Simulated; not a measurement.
The starting structures come from a database of crystals and need not be the phases stable at ambient conditions.

By PBEsol, the system below comes out a metal.

Crystal: Ni (P6_3/mmc, hcp (Mg type), not sure to be the ambient phase, 2 atoms a cell, 10.6 Å³ an atom, -3 GPa at this level); planes in its conventional cell. The ferromagnetic order is imposed.

Calculation: PBEsol (plane waves, PAW).

G/A = (e²/h) × open channels of both spins per area, as a mean over 0.1 eV about the Fermi level, without spin-orbit coupling, for the cells as given.

| plane | area (Å²) | G/A (10¹⁵ S/m²) |
|---|---|---|
| (001) | 5.2 | 1.8 |
| (110) | 17.3 | [?] |
| (111) | 18.0 | [?] |
| (100) | 10.0 | [?] |

**Question.** Fill in the missing entries.

**Answer.** 
- (110), G/A (10¹⁵ S/m²): 1.6
- (111), G/A (10¹⁵ S/m²): 1.7
- (100), G/A (10¹⁵ S/m²): 1.5
